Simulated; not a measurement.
# Worked energetics: alpha-Al2O3(0001), fully hydroxylated

alpha-Al2O3(0001), fully hydroxylated, 3 oxygen layers, surface cell 8.3 x 8.3 Å, 1x1x1 k points. Method: PBE-D3(BJ) (plane waves to 420 eV, PAW). The slab states were run without spin polarisation. Static barriers from climbing-image NEB or a saddle search; ends from one prepared geometry each; cell and mesh not converged. The saddle order is not shown.

Step: H2O attacks the fragment of BF3 (twice exchanged) and HF forms, starting from the surface left by an earlier step (the surface fragment of BF3 exchanges a second ligand with a neighbouring O-H group), after HF has left.

The adsorption energy of H2O at the start, against the free H2O and the surface before it arrives, is -0.60 eV.

Total energies of the cell in eV (only differences have meaning):

```tsv
state	energy (eV)
start	-23642.331
top of the barrier	-23640.847
end	-23642.104
```

### Question
Work out the barrier, the reaction energy, the back barrier, whether reaction or desorption wins, the rate at 773 K and the temperature at which it reaches one per second, for an assumed prefactor of 1e13 per second.

### Answer
Barrier = -23640.847 - (-23642.331) = 1.48 eV. Reaction energy = -23642.104 - (-23642.331) = +0.23 eV. Back barrier = -23640.847 - (-23642.104) = 1.26 eV.
Against the free H2O and the slab the top lies at adsorption energy + barrier = -0.60 + 1.48 = +0.88 eV, above the separated reactants, so on energy alone an adsorbed molecule leaves more readily than it reacts.
With equal prefactors, reaction over desorption at 773 K = exp((0.60 - 1.48) / 0.0666) = about 10^-5.7; desorption usually has the larger prefactor, which lowers this ratio.
With an assumed prefactor of 1e13 per second, the rate at 773 K (kT = 0.0666 eV) is 1e13 x exp(-1.48 / 0.0666) = about 10^3.4 per second, and it reaches one per second at T = 1.48 / (8.617e-5 x ln 1e13) = about 570 K. This rate is for a molecule that stays adsorbed; most leave first. A hydrogen atom moves in this step, so zero-point energy and tunnelling, left out here, usually make it faster, above all at low temperature.
